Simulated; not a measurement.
tetragonal ZrO2 (0 0 1) on alpha cristobalite (0 0 1), 2 La on Zr sites and one O taken out at each interface, 2 anions of the cut taken off so that formal charges cancel (film strained to the substrate, faces as cut)

A periodic stack without vacuum, tetragonal ZrO2 (0 0 1) on alpha cristobalite (0 0 1), 2 La on Zr sites and one O taken out at each interface, 2 anions of the cut taken off so that formal charges cancel (film strained to the substrate, faces as cut): substrate slab Si8O14, film La4Zr6O20, surface cells [[0, 1], [-1, 0]] and [[-1, 1], [-1, -1]], film strained by -0.7 and -0.7 %, faces Si/Si and O/O as cut (like faces can put a slab off its formula).

The start was prepared with a machine-learned potential, and the result is one local minimum, with the in-plane cell held and forces under 0.04 eV/Å; the film can end far from its bulk form.

Method: PBE (plane waves to 420 eV, PAW). Scalar-relativistic, without spin–orbit coupling; the runs are not spin-polarised; PBE gaps are too small against experiment. Its k-point mesh 5×5×1, Fermi–Dirac width 0.05 eV.

- interface area: 25.8 Å²
- period: 28.70 Å
- gaps between the outermost planes at the two interfaces: 0.65 and 0.64 Å
- La–Si contacts across the interfaces within 1.22 times the sum of covalent radii: 6, mean 3.45 Å
- O–Si contacts across the interfaces within 1.22 times the sum of covalent radii: 4, mean 1.63 Å

```yaml
crystal:
  lattice:
    - [5.08244, -0.00199, 0.08421]
    - [-0.00074, 5.08065, 0.21783]
    - [-0.35435, 1.27831, 28.78141]
  atoms:
    - { symbol: Si, position: [0.24645, 0.34047, 0.14345] }
    - { symbol: Si, position: [0.80906, 0.88984, 0.01755] }
    - { symbol: Si, position: [0.74804, 0.37637, 0.08010] }
    - { symbol: Si, position: [0.24895, 0.80678, 0.20724] }
    - { symbol: O, position: [0.33748, 0.57205, 0.17550] }
    - { symbol: O, position: [0.49166, 0.27003, 0.11008] }
    - { symbol: O, position: [0.65565, 0.64359, 0.04812] }
    - { symbol: O, position: [0.99022, 0.44706, 0.11364] }
    - { symbol: O, position: [0.16517, 0.07240, 0.17517] }
    - { symbol: O, position: [0.85203, 0.14396, 0.04851] }
    - { symbol: Si, position: [0.24880, 0.21194, 0.39832] }
    - { symbol: Si, position: [0.74727, 0.77478, 0.27116] }
    - { symbol: Si, position: [0.75120, 0.24414, 0.33495] }
    - { symbol: Si, position: [0.18689, 0.66340, 0.46084] }
    - { symbol: O, position: [0.34134, 0.44338, 0.43121] }
    - { symbol: O, position: [0.50464, 0.13930, 0.36785] }
    - { symbol: O, position: [0.66162, 0.50858, 0.30310] }
    - { symbol: O, position: [0.00606, 0.31970, 0.36524] }
    - { symbol: O, position: [0.99664, 0.70576, 0.23881] }
    - { symbol: O, position: [0.14512, 0.94506, 0.42894] }
    - { symbol: O, position: [0.49661, 0.87615, 0.23958] }
    - { symbol: O, position: [0.83408, 0.00880, 0.30300] }
    - { symbol: La, position: [0.73990, 0.66598, 0.55344] }
    - { symbol: La, position: [0.21362, 0.17431, 0.54034] }
    - { symbol: Zr, position: [0.77377, 0.10321, 0.63958] }
    - { symbol: Zr, position: [0.22276, 0.60802, 0.65259] }
    - { symbol: O, position: [0.93215, 0.51085, 0.48334] }
    - { symbol: O, position: [0.56284, 0.74789, 0.62374] }
    - { symbol: O, position: [0.03120, 0.38636, 0.60415] }
    - { symbol: O, position: [0.34786, 0.74148, 0.50726] }
    - { symbol: O, position: [0.05749, 0.88544, 0.59793] }
    - { symbol: O, position: [0.62845, 0.19696, 0.56278] }
    - { symbol: Zr, position: [0.76032, 0.55992, 0.74550] }
    - { symbol: Zr, position: [0.23425, 0.06618, 0.73296] }
    - { symbol: Zr, position: [0.77199, 0.02235, 0.82587] }
    - { symbol: Zr, position: [0.22101, 0.50448, 0.83887] }
    - { symbol: O, position: [0.42294, 0.70906, 0.71615] }
    - { symbol: O, position: [0.96446, 0.33466, 0.69717] }
    - { symbol: O, position: [0.56309, 0.65782, 0.81106] }
    - { symbol: O, position: [0.04139, 0.29085, 0.78904] }
    - { symbol: O, position: [0.95345, 0.84024, 0.68939] }
    - { symbol: O, position: [0.43161, 0.22895, 0.66741] }
    - { symbol: O, position: [0.03006, 0.79301, 0.78129] }
    - { symbol: O, position: [0.57174, 0.18619, 0.76231] }
    - { symbol: La, position: [0.78122, 0.47766, 0.93812] }
    - { symbol: La, position: [0.25463, 0.98206, 0.92499] }
    - { symbol: O, position: [0.93691, 0.24583, 0.88048] }
    - { symbol: O, position: [0.64731, 0.01063, 0.97099] }
    - { symbol: O, position: [0.96355, 0.75272, 0.87433] }
    - { symbol: O, position: [0.43168, 0.13350, 0.85470] }
    - { symbol: O, position: [0.06309, 0.75755, 0.99517] }
    - { symbol: O, position: [0.36623, 0.52232, 0.91568] }
```
